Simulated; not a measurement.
Consider Sb in the A7 type structure (space group R-3m, No. 166; a = 4.269 Å, c = 10.717 Å (hexagonal axes)).

Calculations: Kohn–Sham DFT with the PBEsol-D3(BJ) functional, run with PAW and 420 eV plane waves, no spin-orbit coupling, earlier PAW set.

One change was made to it. Results:

```
quantity                             base       after
-----------------------------  ----------  ----------
shortest interatomic distance     2.911 Å     2.869 Å
density                        7.17 g/cm³  8.56 g/cm³
band gap                             zero        zero
```

### Question
Which change produced these results?
A) pressure 15 GPa
B) pressure −1 GPa
C) pressure 3 GPa
D) pressure 50 GPa

### Answer
A, pressure 15 GPa. For comparison, the density in the other runs: pressure 3 GPa gives 7.61 g/cm³; pressure −1 GPa gives 7.03 g/cm³; pressure 50 GPa gives 11.19 g/cm³.

At 15 GPa the relaxed cell is simple cubic (Pm-3m), and at 50 GPa it is body-centred cubic (Im-3m). With Sb present, leaving out spin-orbit coupling can change the band edges. Load acts through the strain it causes; cell and atoms are relaxed under it. Whether these cells are dynamically stable was not tested. Competing high-pressure phases were not computed. At 3 GPa the structure is still A7, though close to simple cubic; by 15 GPa the A7 distortion is gone and all six nearest neighbours are equally far.
